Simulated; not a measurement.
An input (PBE (PAW, scalar-relativistic without spin-orbit coupling)):

Input:
```yaml
crystal:
  lattice:
    - [4.0823542705, 0, 0]
    - [2.0411771352, 3.5354225055, 0]
    - [2.0411771352, -1.1784741685, 7.5117354172]
  atoms:
    - { symbol: Tl, position: [1, 0.5, 0.5] }
    - { symbol: Bi, position: [0, 0, 0] }
    - { symbol: S, position: [0.4736721006, 0.2631639497, 0.7894918491] }
    - { symbol: S, position: [0.5263278994, 0.7368360503, 0.2105081509] }
basis: { ecutwfc: 420, ecutrho_ratio: 4, xc_grid: 2, fft_grid_basis: typed }
kpoints: { mp_grid: { grid: [9, 9, 9] } }
hamiltonian:
  xc: pbe
  dispersion: none
  pseudopotentials: { kind: paw }
scf: { occupations: { method: fermi_dirac, width: 0.05 } }
relax: { f_tol: 0.005, max_steps: 50, cell: { stress_tol: 0.01, fix: [a, b, gamma] } }
output: { forces: true, stress: true }
checkpoint: { write: state.ck, write_every: 1000 }
```

Problem. Which symmetry and how many k-points will the program report, and about how many plane waves at Γ?

Solution. Space group R-3m (ITA 166) with 12 operations, k-points 85 of 729, and 2095 plane waves at Γ.

Problem. And the final pressure?

Solution. 0.91 GPa (compression positive).

The cells carry an imposed strain or load. No phonon test of stability was made. The cell was made from TlBiS$_{2}$ (space group R-3m, No. 166) by this change: biaxial strain −1.80 %, plane normal [001], relaxed out of plane.
